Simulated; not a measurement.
Consider Nb in the bcc (W type) structure (space group Im-3m, No. 229).

```
CELL_PARAMETERS angstrom
     -1.63612     1.63612     1.63612
      1.63612    -1.63612     1.63612
      1.63612     1.63612    -1.63612
ATOMIC_POSITIONS crystal
  Nb 0.00000 0.00000 0.00000
```

All numbers come from an electronic-structure code, PBEsol, PAW, cutoff 420 eV, without spin-orbit coupling.

Base values:

| Quantity | Result |
|---|---|
| Lattice parameter a | 3.272 Å |

The change: V takes the place of Nb on all its sites; the structure is relaxed again.

Tabulated Pauling electronegativity and covalent radius: Nb 1.60, 1.64 Å; V 1.63, 1.53 Å.

Q: What does the calculation give for the lattice parameter a after the change?

A: The lattice parameter a decreases by 0.3136 Å, from 3.272 Å to 2.959 Å.

Whether these cells are dynamically stable was not tested. Starting moments died away, wholly or in part, for Nb → V; another magnetic solution may exist. The base started in P-1 and relaxed to Im-3m at this level. The final runs are not spin-polarised.
